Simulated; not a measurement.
Band-edge transport in semiconductors and insulators: Ca₄Sb₂O (I4/mmm) under several functionals (unnamed code without spin-orbit coupling). The PBE cell:

```
Ca4OSb2
1.0
   -2.35134     2.35134     8.18423
    2.35134    -2.35134     8.18423
    2.35134     2.35134    -8.18423
Ca Sb O
4 2 1
Direct
  0.66534   0.66534   0.00000
  0.33466   0.33466   0.00000
  0.00000   0.50000   0.50000
  0.50000   0.00000   0.50000
  0.86052   0.86052   0.00000
  0.13948   0.13948   0.00000
  0.50000   0.50000   0.00000
```

| Functional | cell relaxed with | volume (Å³/atom) | band gap | electron conductivity mass | hole conductivity mass | Seebeck coefficient, n-type 1e19 cm⁻³ |
|---|---|---|---|---|---|---|
| PBE | PBE | 25.86 | 0.92 eV | 0.26 mₑ | 0.40 mₑ | -165 μV/K |
| PBEsol | PBEsol | 24.79 | 0.81 eV | 0.23 mₑ | 0.40 mₑ | -156 μV/K |

For the band gap, PBE gives 0.92 eV and PBEsol 0.81 eV: PBE lies 14 % above.

The PBE and PBEsol rows stand on cells whose volumes differ by 4.3 %, so the difference holds the effect of the cell as well as that of the functional.

Masses are for dilute carriers at 300 K, harmonic means over directions unless an axis is named. Seebeck coefficients are for the stated density at 300 K, with one relaxation time for all states and whether or not that doping can be reached. Spin-orbit coupling is left out; without it the gap and masses of crystals with these elements can be far off.

Formula and space group known from diffraction (Crystallography Open Database), not checked to be the room-temperature form: Ca4Sb2O (I4/mmm).
